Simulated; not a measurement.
Start of a relaxation of Au-slab on HfN(111), Hf-ended-slab (a run towards one local minimum of the spacing) (the planes next to the gap being Hf below and Au above; layers strained to one cell):

```yaml
crystal:
  lattice:
    - [5.49537, 0.00000, 0.00000]
    - [-2.74769, 4.75913, 0.00000]
    - [0.00000, 0.00000, 35.57300]
  atoms:
    - { symbol: Hf, position: [0.33333, 0.33333, 0.25300] }
    - { symbol: Hf, position: [0.66667, 0.00000, 0.25300] }
    - { symbol: Hf, position: [0.00000, 0.66667, 0.25300] }
    - { symbol: N, position: [0.33333, 0.00000, 0.28968] }
    - { symbol: N, position: [0.66667, 0.66667, 0.28968] }
    - { symbol: N, position: [0.00000, 0.33333, 0.28968] }
    - { symbol: Hf, position: [0.00000, 0.00000, 0.32636] }
    - { symbol: Hf, position: [0.33333, 0.66667, 0.32636] }
    - { symbol: Hf, position: [0.66667, 0.33333, 0.32636] }
    - { symbol: N, position: [0.33333, 0.33333, 0.36304] }
    - { symbol: N, position: [0.66667, 0.00000, 0.36304] }
    - { symbol: N, position: [0.00000, 0.66667, 0.36304] }
    - { symbol: Hf, position: [0.33333, 0.00000, 0.39972] }
    - { symbol: Hf, position: [0.66667, 0.66667, 0.39972] }
    - { symbol: Hf, position: [0.00000, 0.33333, 0.39972] }
    - { symbol: N, position: [0.00000, 0.00000, 0.43640] }
    - { symbol: N, position: [0.33333, 0.66667, 0.43640] }
    - { symbol: N, position: [0.66667, 0.33333, 0.43640] }
    - { symbol: Hf, position: [0.33333, 0.33333, 0.47308] }
    - { symbol: Hf, position: [0.66667, 0.00000, 0.47308] }
    - { symbol: Hf, position: [0.00000, 0.66667, 0.47308] }
    - { symbol: Au, position: [0.16667, 0.33333, 0.54736] }
    - { symbol: Au, position: [0.16667, 0.83333, 0.54736] }
    - { symbol: Au, position: [0.66667, 0.33333, 0.54736] }
    - { symbol: Au, position: [0.66667, 0.83333, 0.54736] }
    - { symbol: Au, position: [0.33333, 0.66667, 0.61391] }
    - { symbol: Au, position: [0.33333, 0.16667, 0.61391] }
    - { symbol: Au, position: [0.83333, 0.66667, 0.61391] }
    - { symbol: Au, position: [0.83333, 0.16667, 0.61391] }
    - { symbol: Au, position: [0.50000, 0.50000, 0.68045] }
    - { symbol: Au, position: [0.50000, 0.00000, 0.68045] }
    - { symbol: Au, position: [0.00000, 0.50000, 0.68045] }
    - { symbol: Au, position: [0.00000, 0.00000, 0.68045] }
    - { symbol: Au, position: [0.16667, 0.33333, 0.74699] }
    - { symbol: Au, position: [0.16667, 0.83333, 0.74699] }
    - { symbol: Au, position: [0.66667, 0.33333, 0.74699] }
    - { symbol: Au, position: [0.66667, 0.83333, 0.74699] }
```

The numbers are results of PBE+D3(BJ) (plane waves to 420 eV, PAW), not measurements. No spin–orbit coupling. Its k-point mesh 7×7×1, Fermi–Dirac width 0.05 eV. A dipole correction is on.

Held fixed: the whole cell; x and y of atoms 30, 31, 32, 33, 34, 35, 36, 37 are held; free forces relaxed under 0.02 eV/Å.

What does it relax into, and how much energy is released?

The energy falls by 1.610 eV, and the end has space group P3, which the start had and the run cannot lower; the largest move of an atom within the cell is 0.502 Å (Au24).

```yaml
crystal:
  lattice:
    - [5.49537, 0.00000, 0.00000]
    - [-2.74769, 4.75913, 0.00000]
    - [0.00000, 0.00000, 35.57300]
  atoms:
    - { symbol: Hf, position: [0.33338, 0.33331, 0.25139] }
    - { symbol: Hf, position: [0.66669, 0.00007, 0.25139] }
    - { symbol: Hf, position: [0.99993, 0.66662, 0.25139] }
    - { symbol: N, position: [0.33334, 0.00001, 0.28794] }
    - { symbol: N, position: [0.66667, 0.66666, 0.28794] }
    - { symbol: N, position: [0.99999, 0.33333, 0.28794] }
    - { symbol: Hf, position: [0.00000, 0.00000, 0.32313] }
    - { symbol: Hf, position: [0.33333, 0.66667, 0.32312] }
    - { symbol: Hf, position: [0.66667, 0.33333, 0.32325] }
    - { symbol: N, position: [0.33375, 0.33338, 0.36129] }
    - { symbol: N, position: [0.66662, 0.00037, 0.36129] }
    - { symbol: N, position: [0.99963, 0.66625, 0.36129] }
    - { symbol: Hf, position: [0.33216, 0.99881, 0.39925] }
    - { symbol: Hf, position: [0.66665, 0.66784, 0.39925] }
    - { symbol: Hf, position: [0.00119, 0.33335, 0.39925] }
    - { symbol: N, position: [0.00000, 0.00000, 0.43500] }
    - { symbol: N, position: [0.33333, 0.66667, 0.43499] }
    - { symbol: N, position: [0.66667, 0.33333, 0.43366] }
    - { symbol: Hf, position: [0.33797, 0.33352, 0.47086] }
    - { symbol: Hf, position: [0.66648, 0.00445, 0.47086] }
    - { symbol: Hf, position: [0.99555, 0.66203, 0.47086] }
    - { symbol: Au, position: [0.15159, 0.33348, 0.54232] }
    - { symbol: Au, position: [0.18189, 0.84841, 0.54232] }
    - { symbol: Au, position: [0.66667, 0.33333, 0.53324] }
    - { symbol: Au, position: [0.66652, 0.81811, 0.54232] }
    - { symbol: Au, position: [0.33333, 0.66667, 0.61454] }
    - { symbol: Au, position: [0.33484, 0.16837, 0.61298] }
    - { symbol: Au, position: [0.83354, 0.66516, 0.61298] }
    - { symbol: Au, position: [0.83163, 0.16646, 0.61298] }
    - { symbol: Au, position: [0.50000, 0.50000, 0.68575] }
    - { symbol: Au, position: [0.50000, 0.00000, 0.68575] }
    - { symbol: Au, position: [0.00000, 0.50000, 0.68575] }
    - { symbol: Au, position: [0.00000, 0.00000, 0.68549] }
    - { symbol: Au, position: [0.16667, 0.33333, 0.75920] }
    - { symbol: Au, position: [0.16667, 0.83333, 0.75920] }
    - { symbol: Au, position: [0.66667, 0.33333, 0.75931] }
    - { symbol: Au, position: [0.66667, 0.83333, 0.75920] }
```
